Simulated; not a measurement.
Consider a (001) superlattice of 6 layers of LuN and 4 of HfC (both in the rock salt type), in-plane lattice that of LuN; the cell holds Lu6N6Hf4C4.

Calculation: PBE (plane waves to 420 eV, PAW). Spin–orbit coupling is left out. Its k-point mesh 11×11×2, Fermi–Dirac width 0.05 eV.

### Question
Predict its period.

### Answer
* **period**: 23.51 Å
* **in-plane lattice vector**: 3.367 Å
* **strain of bulk HfC held on this lattice, in plane and along the normal**: +2.37 %, then -0.96 %
